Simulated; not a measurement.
## How the lattice constant a of Sc2B (model structure, started from the Ca2N type, R-3m, No. 166, 3 atoms in the cell) moves with the method

No measured value is used here. Cell and atoms were relaxed at each level. With PBE-D3(BJ) the cell went to a markedly different shape, with a shorter a but a longer c than with PBE, so its low a is no even shrinkage of the PBE cell.

```
level (code)           value (Å)
---------------------  ---------
PBE               3.600
PBE-D3(BJ)        3.316
r²SCAN            3.610
r²SCAN+rVV10          …
```

Q: What belongs in the gaps?

A: 
- r²SCAN+rVV10, value (Å): 3.628

The crystal itself was run without spin with PBE, PBE-D3(BJ), r²SCAN, r²SCAN+rVV10; a magnetic state was not tried in these runs. Cutoffs differ between the levels. The program's density-functional and Hartree–Fock values are scalar-relativistic unless marked +SOC, with PAW data made under PBE.

A model structure was made by putting elements into a prototype or built by hand; it is no filed structure, need not be a known phase, and can be a saddle point held by its symmetry.
